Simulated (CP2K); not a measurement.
# Several settings converged on Os (P-3m1, 2 atoms in the cell)

```yaml
crystal:
  lattice:
    - [2.71635, 0.00000, 0.00000]
    - [-1.35817, 2.35243, 0.00000]
    - [0.00000, 0.00000, 4.29840]
  atoms:
    - { symbol: Os, position: [0.33333, 0.66667, 0.26163] }
    - { symbol: Os, position: [0.66667, 0.33333, 0.75000] }
```

Base method: CP2K with PBE, GPW, DZVP-MOLOPT-SR-GTH basis, GTH-PBE potentials (GTH_POTENTIALS).

Base settings: CUTOFF = 500 Ry; REL_CUTOFF = 60 Ry; SMEAR/METHOD = FERMI_DIRAC; ELECTRONIC_TEMPERATURE = 1160.45 K; KPOINTS/SCHEME = MONKHORST-PACK 6 6 4; GAMMA_CENTERED = T; XC_FUNCTIONAL = PBE; Os/BASIS_SET = DZVP-MOLOPT-SR-GTH; Os/POTENTIAL = GTH-PBE-q16; METHOD = GPW.

**Shifted k-point meshes**

In this ladder: GAMMA_CENTERED = default.

Only quantities that move along the ladder and can be compared are tabulated.

| KPOINTS/SCHEME | free energy less the last step's (meV/atom) | pressure (GPa) | largest difference of a force vector from the last step's (eV/Å) |
|---|---|---|---|
| MONKHORST-PACK 2 2 2 | 77.72 | 17.21 | 1.815 |
| MONKHORST-PACK 4 4 2 | 101.75 | 15.83 | 0.889 |
| MACDONALD 5 5 3 0.1 0.1 0.1666666667 | -21.10 | 13.13 | 0.249 |
| MACDONALD 7 7 4 0.07142857143 0.07142857143 0 | -7.83 | 13.08 | 0.059 |
| MACDONALD 9 9 5 0.05555555556 0.05555555556 0.1 | 14.73 | 13.77 | 0.061 |
| MACDONALD 13 13 7 0.03846153846 0.03846153846 0.07142857143 | 0.00 | 13.34 | 0.000 |

Coarsest KPOINTS/SCHEME that holds the forces within 0.02 eV/Å: not settled: the last two steps still differ by 0.061 eV/Å, over half the tolerance, so the ladder does not show it.

Coarsest KPOINTS/SCHEME that holds the pressure within 1 GPa of the last step, with all finer ones: MACDONALD 5 5 3 0.1 0.1 0.1666666667; the step before is off by 2.5 GPa.

Coarsest KPOINTS/SCHEME that holds the free energy within 5 meV/atom: not settled: the last two steps still differ by 15 meV/atom, over half the tolerance, so the ladder does not show it.

**The k-point mesh at a smearing width of 0.3 eV**

In this ladder: ELECTRONIC_TEMPERATURE = 3481.36 K. Moved along: GAMMA_CENTERED.

Only quantities that move along the ladder and can be compared are tabulated.

| KPOINTS/SCHEME | free energy less the last step's (meV/atom) | pressure (GPa) | largest difference of a force vector from the last step's (eV/Å) |
|---|---|---|---|
| MONKHORST-PACK 5 5 3 | 26.46 | 15.65 | 0.024 |
| MONKHORST-PACK 6 6 3 | 51.04 | 16.31 | 0.062 |
| MONKHORST-PACK 7 7 4 | 10.39 | 15.40 | 0.046 |
| MONKHORST-PACK 9 9 5 | -3.96 | 14.61 | 0.025 |
| MONKHORST-PACK 10 10 6 | 2.44 | 15.02 | 0.013 |
| MONKHORST-PACK 13 13 7 | 0.00 | 14.88 | 0.000 |

Coarsest KPOINTS/SCHEME that holds the forces within 0.02 eV/Å: not settled: the last two steps still differ by 0.013 eV/Å, over half the tolerance, so the ladder does not show it.

Coarsest KPOINTS/SCHEME that holds the pressure within 1 GPa of the last step, with all finer ones: MONKHORST-PACK 7 7 4; the step before is off by 1.4 GPa.

Coarsest KPOINTS/SCHEME that holds the free energy within 5 meV/atom of the last step, with all finer ones: MONKHORST-PACK 9 9 5; the step before is off by 10 meV/atom.

**The width of Methfessel-Paxton smearing**

In this ladder: SMEAR/METHOD = METHFESSEL_PAXTON; ELECTRONIC_TEMPERATURE = default; KPOINTS/SCHEME = MONKHORST-PACK 10 10 7.

Narrow widths need finer meshes than wide ones, so the last steps can hold mesh noise.

Only quantities that move along the ladder and can be compared are tabulated; pressure and forces are left out, as mesh noise rules them at narrow widths.

```csv
SIGMA,free energy less the last step's (meV/atom)
1 eV,4.11
0.5 eV,0.78
0.3 eV,1.02
0.1 eV,0.00
```

Widest SIGMA that holds the free energy within 2 meV/atom: not settled: the last two steps still differ by 1.0 meV/atom, over half the tolerance, so the ladder does not show it.

On the base run: the starting cell has typed, rounded lattice constants, without a prior relaxation at this level. Its lattice was rescaled by up to half a per cent. One atom was moved a little off its site on purpose. Spin polarisation is off. Values carry the incompleteness of an atom-centred basis. In the base run, with a pressure of about 14 GPa the cell is away from its equilibrium volume at this level. Without a gap this mesh is coarse (it stands for a supercell whose shortest vector is 16 Å).

Left out of this page: 2 runs of the series outside the window shown, repeating another row's setting, or not comparable.
